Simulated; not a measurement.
**Point defect C on the Zr site + O vacancy (C_Zr+V_O) in monoclinic ZrO2**

Level of theory: PBE, PAW (plane waves to 420 eV). The supercell holds 96 host sites (2×2×2 repeats of the unit cell), with a 2×2×2 shifted k-point sampling for the final energies. Sites at the start: the Zr site; O(2,4-fold) 2.17 Å away. Finite-size correction: monopole term and site-potential alignment. Dielectric constants: PBE linear response of the host. These values are not converged in cell size to better than tenths of an eV.  Spin–orbit coupling is left out. Each state is the lowest found from its start.

Formation energies E_f are given with the Fermi level at the valence-band maximum. Chemical conditions: O-rich (Δμ(O) = 0.00 eV, Δμ(Zr) = -10.26 eV, Δμ(C) = -4.05 eV, bounded by CO2 (Pa-3); only phases computed here count, gases as isolated molecules at 0 K); Zr-rich (Δμ(O) = -5.13 eV, Δμ(Zr) = 0.00 eV, Δμ(C) = -1.72 eV, bounded by ZrC (Fm-3m); only phases computed here count, gases as isolated molecules at 0 K). Reference phases: C: graphite, O: O2 molecule in a box, Zr: hcp Zr.

In at least one state atoms left their starting sites on relaxation (a large move, or an atom on the emptied site), so the name describes the start.

| charge | moment (μB) | point group | largest move off a lattice site (Å) | image correction with alignment (eV) | E_f, O-rich (eV) | E_f, Zr-rich (eV) |
|---|---|---|---|---|---|---|
| +2 | not spin-polarised | C1 | 1.32 | -0.50 | 1.55 | 4.35 |
| +1 | 1.0 | C1 | 1.07 | -0.33 | 4.96 | 7.76 |
| 0 | not spin-polarised | C1 | 0.83 | 0.00 | 8.21 | 11.00 |

Point groups are those of the whole cell at tolerances of 0.03 and 0.1 Å ("near" where only the looser one holds); none is given for unsettled states.

Transition levels above the valence-band maximum: ε(+2/+1) = 3.41 eV; ε(+1/0) = 3.24 eV. On the lower envelope of the bound states, inside the gap: (+2/0) at 3.33 eV; the others aren't thermodynamic.

Flagged in the runs: a host whose relaxation on this sampling wasn't shown to rest, a strain field that reaches the edge of the cell.

All states together cost roughly 5 core-hours.
